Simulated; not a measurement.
(ZnO)4/(CdO)6 wurtzite (11-20) superlattice on ZnO (CdO held in this type, which need not be the stable form)

A (11-20) superlattice of 4 layers of ZnO and 6 of CdO (both in the wurtzite type), in-plane lattice that of ZnO; the cell holds Zn8O20Cd12 (CdO held in this type, which need not be the stable form).

Computed with PBE (plane waves to 420 eV, PAW). Spin–orbit coupling is left out; PBE gaps are too small against experiment. Its k-point mesh 6×6×2, Fermi–Dirac width 0.01 eV.

* **period**: 18.94 Å
* **in-plane lattice vector**: 5.680 Å
* **strain of bulk CdO held on this lattice, in plane and along the normal**: -10.64 and -8.67 %, then +12.82 %
* **PBE gap of the superlattice over the mesh and listed points off it**: under 0.05 eV, a closing that PBE's small gaps can cause
* **band offsets**: not given, since the middle of a layer isn't like its bulk (the averaged potential bends, or planes rumple or pair)

```xyz
40
Lattice="5.6802 0.0000 0.0000 0.0000 5.2938 0.0000 0.0000 0.0000 18.9440" Properties=species:S:1:pos:R:3 pbc="T T T"
Zn     0.0091    -0.0477     0.0710
O     -0.0284     1.9453     0.1523
Zn     3.7777     2.5992     0.0710
O      3.8152     4.5922     0.1523
Zn     2.8442    -0.0387     1.7458
O      2.8288     1.9626     1.7037
Zn     0.9426     2.6082     1.7458
O      0.9580     4.6095     1.7037
Zn     0.0041    -0.0387     3.3423
O     -0.0113     1.9626     3.3844
Zn     3.7827     2.6082     3.3423
O      3.7981     4.6095     3.3844
Zn     2.8492    -0.0477     5.0171
O      2.8117     1.9453     4.9358
Zn     0.9376     2.5992     5.0171
O      0.9751     4.5922     4.9358
Cd     0.1157    -0.1033     6.8598
O      0.1903     2.1597     6.8069
Cd     3.6711     2.5436     6.8598
O      3.5965     4.8066     6.8069
Cd     2.9756    -0.1202     8.9014
O      3.0201     2.1559     8.9204
Cd     0.8113     2.5267     8.9014
O      0.7667     4.8028     8.9204
Cd     0.1379    -0.1198    10.9883
O      0.1789     2.1586    10.9730
Cd     3.6490     2.5271    10.9883
O      3.6079     4.8055    10.9730
Cd     2.9780    -0.1198    13.0438
O      3.0190     2.1586    13.0592
Cd     0.8088     2.5271    13.0438
O      0.7678     4.8055    13.0592
Cd     0.1355    -0.1202    15.1307
O      0.1800     2.1559    15.1118
Cd     3.6514     2.5267    15.1307
O      3.6069     4.8028    15.1118
Cd     2.9558    -0.1033    17.1723
O      3.0304     2.1597    17.2252
Cd     0.8310     2.5436    17.1723
O      0.7564     4.8066    17.2252
```
